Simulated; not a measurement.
Starting structure for NH3 on the 1x1 (0001) surface of corundum (cut with top plane Al), one in a 1x1 cell, started at the site 'hollow Al-O-O-O over O at depth 2.3 Å #2'.

Host crystal: corundum, with a band gap (PBE, scalar-relativistic without spin-orbit coupling).

```xyz
24
Lattice="4.8088 0.0000 0.0000 -2.4044 4.1645 0.0000 0.0000 0.0000 27.5000" Properties=species:S:1:pos:R:3 pbc="T T T"
Al     2.4044     1.3882    10.3794
O      1.5165     2.8397    10.4714
O     -0.8131     4.0580    10.4714
O     -0.7034     1.4313    10.4714
Al     0.0000     0.0000    11.3378
Al     0.0000     2.7763    11.6260
O      0.7586     1.2920    12.6382
O     -1.6648     2.8615    12.6382
O      3.3105     0.0110    12.6382
Al     2.4044     1.3882    13.5459
Al     0.0000     0.0000    13.9541
O      3.9026     1.3772    14.8618
O      1.6648     2.6911    14.8618
O      1.6458     0.0962    14.8618
Al     0.0000     2.7763    15.8740
Al     2.4044     1.3882    16.1622
O      0.7034     4.1214    17.0286
O      0.8131     1.4946    17.0286
O     -1.5165     2.7130    17.0286
Al     0.0000     0.0000    17.1206
N      1.5559     0.1221    18.9407
H      2.4959     0.1221    19.3206
H      1.0859     0.9361    19.3206
H      1.0859    -0.6920    19.3206
```

Method: PBE (plane waves to 420 eV, PAW).

Slab: 24 atoms, 6.7 Å thick at the start under the adsorbate (thin: gaps and levels are the slab's own); k 6x6x1, smearing 0.01 eV, dipole-corrected; 9 atoms held, the rest relaxed; no symmetry held; no spin, no spin-orbit, no U, no dispersion correction. Held atoms (counted from 1): 1, 2, 3, 4, 5, 6, 7, 8, 9.

### Question
Which atoms move most when this structure relaxes, how far, and what energy is gained?

### Answer
the energy falls by 1.85 eV. At the end it is bonded to Al. In PBE it is, or lies within 0.03 eV of, the lowest of the starts that converged. Moves over a fifth of the largest (Å, atoms counted from 1):

```
atom     Δx     Δy     Δz
----  -----  -----  -----
H22   -0.67  -0.16  -0.57
N21   -0.66  -0.11   0.28
H24   -0.29  -0.13   0.49
H23   -0.23  -0.08   0.47
Al20   0.00   0.02   0.24
```

Path of the relaxation:

```
step  E − E_final (eV)  largest force component (eV/Å)
----  ----------------  ------------------------------
1                1.850                           1.743
2                1.226                           1.022
4                0.443                           1.392
5                0.169                           0.876
7                0.030                           0.621
8                0.003                           0.120
10               0.000                           0.058
11               0.000                           0.009
```
